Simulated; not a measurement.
## A computed series for Zr: response to strain

The reference is Zr in the hcp (Mg type) structure (space group P6_3/mmc, No. 194; a = 3.231 Å, c = 5.179 Å; relaxed with 0.1 eV smearing). Axes: x lies along a and z along c of the hexagonal cell.

Strains are applied to the cell and any free atomic positions relax; under biaxial strain the out-of-plane vector relaxes too.

Levels (PAW, earlier PAW set): PBE (420 eV, spin-orbit coupling left out); r2SCAN (500 eV, no spin-orbit coupling).

The base cell above is that of PBE; each level relaxes its own structures.

| case | shortest interatomic distance, PBE | shortest interatomic distance, r2SCAN |
|---|---|---|
| biaxial strain +2.16 %, plane normal [001], relaxed out of plane | 3.181 Å | 3.180 Å |
| biaxial strain +4.16 %, plane normal [001], relaxed out of plane | 3.172 Å | 3.174 Å |
| uniaxial strain ε_xx = +3.56 % | 3.201 Å | 3.199 Å |
| uniaxial strain ε_zz = −0.77 % | 3.175 Å | 3.172 Å |
| tensor shear ε_xy = −3.73 % | 3.127 Å | 3.140 Å |

The two levels differ by at most about 0.013 Å. Near ties aside, they put the cases in the same order.

Stability against distortions was not tested. All final runs are without spin polarisation.
